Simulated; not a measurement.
CdGa2Te4 under a change: uniaxial strain ε_xx = +1.50 %

Base system: CdGa₂Te₄ (space group I-4, No. 82; a = 6.105 Å, c = 11.788 Å). Axes: x, y, z lie along a, b, c of the conventional cell.

Perturbation: uniaxial strain ε_xx = +1.50 %, all other strain components held at zero; the atoms relax in the strained cell.

Level of theory: PBEsol (PAW, scalar-relativistic without spin-orbit coupling). k-mesh 8×8×8 (Γ-centred); smearing 0.05 eV (Fermi–Dirac).

The volume per atom increases by 0.47 Å³ to 31.85 Å³ and the shortest interatomic distance increases by 0.0057 Å to 2.636 Å. The energy increases by 1.0 meV/atom and the band gap shrinks by 0.05 eV (1.13 eV → 1.08 eV). The gap character stays direct at Γ and the electron mass changes from 0.19 mₑ along c, 0.091 mₑ across (at Γ) to 0.18 mₑ along z, 0.092 mₑ across (at Γ). The hole mass amounts to 0.56 mₑ along x, 0.089 mₑ along y, 0.46 mₑ along z (at Γ) and the valence-band top at Γ (three highest levels, from the VBM) goes from 0.00, 0.00, -0.24 eV to 0.00, -0.06, -0.23 eV. The valley order (the lowest conduction-band minima on the path, energy above the VBM, named in the base's zone) changes from Γ 1.13 eV; M (1/2, 1/2, 1/2) 1.14 eV; X (0, 0, 1/2) 1.25 eV to Γ 1.08 eV; M (1/2, 1/2, 1/2) 1.18 eV; X (1/2, 1/2, 0) 1.21 eV; X (0, 0, 1/2) 1.22 eV and the largest internal atomic displacement is 0.022 Å. The stress (xx, yy, zz, yz, xz, xy; compression positive) is (-0.65, -0.27, -0.34, 0.00, 0.00, 0.00) GPa.

With Te present, leaving out spin-orbit coupling can change the band edges. Masses are band curvatures over ±0.01 Å⁻¹ around the edge. No phonon test of stability was made. Labels are those of the standard path for the cell's own space group.
